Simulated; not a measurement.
Metal–I bond length (Å) in related cells

A. CuI (zinc blende, F-43m)
B. AgI (zinc blende, F-43m)

Computed with an electronic-structure code (plane waves, PAW), the program's default PAW set. Each column's cells are at rest at that level. The structures are the rest points that the relaxations reached, not proven lowest. No Hubbard U is applied. Atoms count as bonded under 1.18 times the sum of their covalent radii (1.35 for H and a metal); two metal atoms count in their first shell alone, and not where both have two or more other neighbours. Mean, with the range where bonds differ.

| cell | PBE | r2SCAN (own geometry) |
|---|---|---|
| A | 2.632 | 2.608 |
| B | 2.870 | 2.848 |

With PBE the value of B exceeds that of A by 0.238 Å. With r2SCAN (own geometry) the value of B exceeds that of A by 0.24 Å.

The program is a code for electronic structure.
